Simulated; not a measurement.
Start of a relaxation of (Ga,In)As alloy cell GaIn7As8 (zinc blende start), prepared with a machine-learned potential:

```yaml
crystal:
  lattice:
    - [-0.00302, 6.13713, 6.13705]
    - [6.13637, -0.00251, 6.13654]
    - [6.13608, 6.13633, -0.00222]
  atoms:
    - { symbol: In, position: [0.00013, 0.00052, 0.00176] }
    - { symbol: In, position: [0.99894, 0.99775, 0.50248] }
    - { symbol: In, position: [0.99770, 0.50198, 0.99656] }
    - { symbol: In, position: [0.99643, 0.50140, 0.50169] }
    - { symbol: In, position: [0.50401, 0.99769, 0.99771] }
    - { symbol: In, position: [0.50217, 0.99790, 0.50385] }
    - { symbol: In, position: [0.50019, 0.50262, 0.99868] }
    - { symbol: Ga, position: [0.49947, 0.50021, 0.49885] }
    - { symbol: As, position: [0.12712, 0.12493, 0.12540] }
    - { symbol: As, position: [0.12475, 0.12467, 0.62588] }
    - { symbol: As, position: [0.12344, 0.62472, 0.12471] }
    - { symbol: As, position: [0.14157, 0.61937, 0.61829] }
    - { symbol: As, position: [0.62483, 0.12576, 0.12732] }
    - { symbol: As, position: [0.61994, 0.14239, 0.61979] }
    - { symbol: As, position: [0.61901, 0.61941, 0.14115] }
    - { symbol: As, position: [0.61823, 0.61943, 0.61974] }
```

Level of theory: PBE (plane waves to 420 eV, PAW). Scalar-relativistic, without spin–orbit coupling. Its k-point mesh 4×4×4, Fermi–Dirac width 0.01 eV.

Held fixed: nothing of the cell; free forces relaxed under 0.03 eV/Å.

Question: What does it relax into, and how much energy is released?

Answer: The energy falls by 0.018 eV, and the end is a cubic zinc blende supercell, with the four As atoms around Ga drawn in towards it. Small displacements left by the force threshold make a symmetry search report only Cm.

```yaml
crystal:
  lattice:
    - [-0.00001, 6.13339, 6.13255]
    - [6.13290, 0.00040, 6.13214]
    - [6.13317, 6.13326, 0.00012]
  atoms:
    - { symbol: In, position: [0.99979, 0.00029, 0.00045] }
    - { symbol: In, position: [0.99968, 0.99955, 0.50065] }
    - { symbol: In, position: [0.99963, 0.50032, 0.99956] }
    - { symbol: In, position: [0.99923, 0.50031, 0.50046] }
    - { symbol: In, position: [0.50071, 0.99961, 0.99979] }
    - { symbol: In, position: [0.50027, 0.99966, 0.50086] }
    - { symbol: In, position: [0.49992, 0.50058, 0.00001] }
    - { symbol: Ga, position: [0.49972, 0.50016, 0.50011] }
    - { symbol: As, position: [0.12531, 0.12490, 0.12526] }
    - { symbol: As, position: [0.12486, 0.12496, 0.62545] }
    - { symbol: As, position: [0.12455, 0.62521, 0.12515] }
    - { symbol: As, position: [0.13943, 0.62000, 0.62004] }
    - { symbol: As, position: [0.62480, 0.12513, 0.12544] }
    - { symbol: As, position: [0.62014, 0.13979, 0.62033] }
    - { symbol: As, position: [0.62012, 0.62016, 0.13980] }
    - { symbol: As, position: [0.61978, 0.62010, 0.62047] }
```
